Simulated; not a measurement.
Subject: the strain energy of Si, cell A over cell B. The value is E(A) − E(B), in meV per atom.

A: Si (distorted diamond, Imma), 4 atoms in the cell, strained: lattice held at the given values, k-point mesh 6×8×8 on the run's own vectors.
```xyz
4
Lattice="5.4205 0.0000 0.0000 0.0000 3.8329 0.0000 0.0000 0.0000 3.8477" Properties=species:S:1:pos:R:3 pbc="T T T"
Si    -0.0011     0.0000     0.0000
Si     1.3562     1.9164     0.0000
Si     2.7091     1.9164     1.9239
Si     4.0665     3.8329     1.9239
```

B: Si (diamond, Fd-3m), 2 atoms in the cell, k-point mesh 10×10×10 on the run's own vectors.
```yaml
crystal:
  lattice:
    - [0.00000, 2.73485, 2.73485]
    - [2.73485, 0.00000, 2.73485]
    - [2.73485, 2.73485, 0.00000]
  atoms:
    - { symbol: Si, position: [0.75000, 0.75000, 0.75000] }
    - { symbol: Si, position: [0.50000, 0.50000, 0.50000] }
```

Plane-wave PAW calculations with the program, its PAW set soft_1, cutoff 420 eV, 500 eV for r2SCAN. The structures are at rest with PBE, within the held lattices; other levels are single points on them. HSE06 runs on coarser k-point meshes, mended by the PBE difference between the two meshes. Neutral cells; Fermi-Dirac smearing of at most 0.05 eV in the solids, energies taken to zero width. The lattices are those relaxed with PBE or held as stated, so at other levels the solids can be strained, which adds to the spread. A dispersion term (D3(BJ), or D4 for r2SCAN) was computed beside these levels and is taken off wherever the name lacks it. Space groups of crystals are read within 0.01 Å. No zero-point or thermal terms.

Levels: PBE, LDA, RPBE, r2SCAN, r2SCAN+D4, HSE06.

Q: Say for each level which of the two cells, held at these lattices, is the lower in energy.

A: Si (diamond, Fd-3m) (B): PBE (4), RPBE (8); Si (distorted diamond, Imma) (A): LDA (-7), r2SCAN+D4 (-3), HSE06 (-3); too close to call: r2SCAN (0) (values in meV/atom; within 2 meV/atom of zero counts as too close to call). The levels shown span 15 meV/atom, from LDA (-7) to RPBE (8). They disagree on the sign because B has PBE's own lattice and A has a smaller volume per atom: a level that favours a smaller volume, such as LDA, puts A lower. This doesn't make the distorted form the stable one: with the lattice relaxed at each level, undistorted diamond is the lower.
